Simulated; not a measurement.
An input (r2SCAN (plane waves to 500 eV, PAW, no spin-orbit coupling)):

Input:
```yaml
crystal:
  lattice:
    - [0, 1.7801443265, 1.7801443265]
    - [1.7801443265, 0, 1.7801443265]
    - [1.7801443265, 1.7801443265, 0]
  atoms:
    - { symbol: C, position: [0, 0, 0] }
    - { symbol: C, position: [0.25, 0.25, 0.25] }
basis: { ecutwfc: 500, ecutrho_ratio: 4, xc_grid: 4, fft_grid_basis: typed }
kpoints: { mp_grid: { grid: [36, 36, 36] } }
hamiltonian:
  xc: r2scan
  dispersion: none
  pseudopotentials: { kind: paw }
total_charge: 0.007898
scf: { occupations: { method: fermi_dirac, width: 0.0259 }, convergence: { dr2_threshold: 0.0000000002 } }
relax: { f_tol: 0.005, max_steps: 30 }
output: { forces: true, stress: true }
checkpoint: { write: state.ck, write_every: 1000 }
```

Problem. Which set-up lines will the program print for symmetry, k-points, plane waves at Γ and bands?

Solution. Space group Fd-3m (ITA 227) with 48 operations, k-points 1240 of 46656, 283 plane waves at Γ, 8 bands.

Charged cell with a jellium background: band edges are those of the host's band count, and energies are not comparable with the neutral cell. No symmetry-breaking start was tried, so stability is untested.
